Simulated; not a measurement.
The parent structure is LiCl in the rock salt structure (space group Fm-3m, No. 225).

```
CELL_PARAMETERS angstrom
      0.00000     2.57519     2.57519
      2.57519     0.00000     2.57519
      2.57519     2.57519     0.00000
ATOMIC_POSITIONS crystal
  Li 0.00000 0.00000 0.00000
  Cl 0.50000 0.50000 0.50000
```

Cartesian axes are those of the cell as printed.

Calculations: PBE/PAW, without spin-orbit coupling.

Strains are applied to the cell and any free atomic positions relax.

One change was made to it. Results:

The valley order (the lowest conduction-band minima on the path, energy above the VBM, named in the base's zone) goes from Γ 6.26 eV; L along ⟨111⟩ 6.73 eV to Γ 6.28 eV; L along [1-11] 6.73 eV; the pressure (mean of the normal stresses, compression positive) goes from zero to 0.16 GPa.

**Question.** Which change produced these results?
A) uniaxial strain ε_zz = +2.50 %
B) uniaxial strain ε_zz = −3.00 %
C) uniaxial strain ε_zz = +3.00 %
D) uniaxial strain ε_zz = −0.50 %
E) uniaxial strain ε_zz = −2.50 %

**Answer.** D, uniaxial strain ε_zz = −0.50 %. For comparison, the valley order in the other runs: uniaxial strain ε_zz = +2.50 % gives Γ 6.08 eV; L along [1-11] 6.66 eV; uniaxial strain ε_zz = −3.00 % gives Γ 6.40 eV; L along [1-11] 6.73 eV; X along [001] 7.80 eV; X along [100] 7.87 eV; uniaxial strain ε_zz = +3.00 % gives Γ 6.05 eV; L along [1-11] 6.65 eV; uniaxial strain ε_zz = −2.50 % gives Γ 6.38 eV; L along [1-11] 6.73 eV; X along [001] 7.80 eV; X along [100] 7.85 eV.

The levels and masses belong to the bands next to the band gap. Whether these cells are dynamically stable was not tested.
